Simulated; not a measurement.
Phonon-limited resistivity of V₂AlC (P6_3/mmc) against temperature in μΩ·cm, PBEsol, DFPT electron-phonon coupling, linearised Boltzmann equation run with an electronic-structure code, harmonic crystal at a fixed cell. x, y and z are the axes of this cell:
```
AlV2C
1.0
    2.87852     0.00000     0.00000
   -1.43926     2.49287     0.00000
    0.00000     0.00000    13.02270
Al V C
2 4 2
Direct
  0.33333   0.66667   0.25000
  0.66667   0.33333   0.75000
  0.33333   0.66667   0.58525
  0.66667   0.33333   0.41475
  0.66667   0.33333   0.08525
  0.33333   0.66667   0.91475
  0.00000   0.00000   0.00000
  0.00000   0.00000   0.50000
```

```tsv
T	ρ (x, y)	ρ (z)
50 K	0.055	0.31
77 K	0.44	1.97
100 K	1.17	?
150 K	?	14.4
200 K	6.4	26
250 K	9.4	38
273 K	10.7	43
300 K	12.3	49
350 K	15.1	61
400 K	18.0	73
500 K	23	95
```

**Question.** Some entries are withheld; supply them.

**Answer.** 
- 100 K, ρ (z): 4.9
- 150 K, ρ (x, y): 3.6

A metal at this level (no band gap). Only scattering by harmonic phonons is included (no impurities, grain boundaries, electron-electron scattering or thermal expansion). Spin-orbit coupling is left out. Halving the electron mesh (32x32x8) moves the resistivity by up to 8 %. Smearing 0.20 eV; phonons on a 6x6x1 q mesh, which this run doesn't test and which matters most at low temperature.

Computed structure with no diffraction record at hand here (it may be known, metastable or hypothetical): V2AlC (P6_3/mmc). Treated as nonmagnetic (a ferromagnetic start lost its moment, other orders weren't tried): V2AlC (P6_3/mmc).
